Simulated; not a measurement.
Results of PBEsol (PAW) for antifluorite Na2O.

Settings: plane-wave cutoff 520 eV, 10×10×10 k mesh, Fermi–Dirac smearing 0.01 eV, scalar-relativistic PAW data made under PBE.

Cell (relaxed at this level):

```
Na2O
1.0
    0.00000     2.76121     2.76121
    2.76121     0.00000     2.76121
    2.76121     2.76121     0.00000
Na O
2 1
Cartesian
  1.38060   1.38060   1.38060
  4.14181   4.14181   4.14181
  0.00000   0.00000   0.00000
```

### Question
Predict the bulk modulus, band gap, smallest direct gap on the k points sampled and pressure derivative B′ of the bulk modulus.

### Answer

bulk modulus: 48.5 GPa
band gap: 1.97 eV
smallest direct gap on the k points sampled: 1.98 eV
pressure derivative B′ of the bulk modulus: 4.3

The computed numbers hold no vibrational or temperature effects.

Computing time: very roughly 21 core-seconds.

The program is an electronic-structure code.
